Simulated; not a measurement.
GaN-ML monolayer (GaN-ML a predicted or substrate-bound sheet, here free), on its own PBE lattice.

```yaml
crystal:
  lattice:
    - [3.20705, 0.00000, 0.00000]
    - [-1.60352, 2.77738, 0.00000]
    - [0.00000, 0.00000, 18.00000]
  atoms:
    - { symbol: Ga, position: [0.33333, 0.66667, 0.50000] }
    - { symbol: N, position: [0.66667, 0.33333, 0.50000] }
```

Values marked by level come from PBE+D3(BJ) (plane waves to 420 eV, PAW); PBE+D3(BJ) with spin-orbit coupling (plane waves to 420 eV, PAW). Geometries and values that name no level are of the first. Values not marked SOC have no spin–orbit coupling; PBE gaps are too small against experiment. Its k-point mesh 12×12×1, Fermi–Dirac width 0.01 eV.

All levels ran on one geometry.

```json
[
 {"level": "PBE", "mesh": "12×12×1", "gap (eV)": "2.18"},
 {"level": "PBE+SOC", "mesh": "12×12×1", "gap (eV)": "2.18"}
]
```

**Question.** How far does spin–orbit coupling split the edges at K?

**Answer.** The top two valence levels by 7 meV, the lowest two conduction levels by 1 meV (PBE+SOC).
